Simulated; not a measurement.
**SnS (Cmcm, No. 63; start mp-1379; neither the Pnma ground state nor the measured high-temperature β-SnS, which shares the space group Cmcm but has another atomic arrangement): properties by level of theory**

| level (code) | volume per atom (Å³/atom) | enthalpy of formation (eV/atom) |
|---|---|---|
| LDA | 27.93 | -0.360 |
| PBE | 33.52 | -0.415 |
| PBEsol | 29.48 | -0.367 |
| PBE-D3(BJ) | 29.44 | -0.388 |
| PBE-D4 | 29.84 | -0.414 |

Caveats: the relaxation could not lower the start's symmetry, so the cell can be a saddle point above a distorted one (LDA, PBE, PBEsol, PBE-D3(BJ), PBE-D4). With dispersion added (PBE-D3(BJ), PBE-D4), at least one run warned that a distance lies near a switch of the dispersion term, which can move the cell. The program's density-functional and Hartree–Fock values are scalar-relativistic unless marked +SOC, with PAW data made under PBE.

Static lattice: no zero-point or thermal effects.

A start named mp-… is a Materials Project structure, which can be a computed phase never made.

The program is a first-principles code.
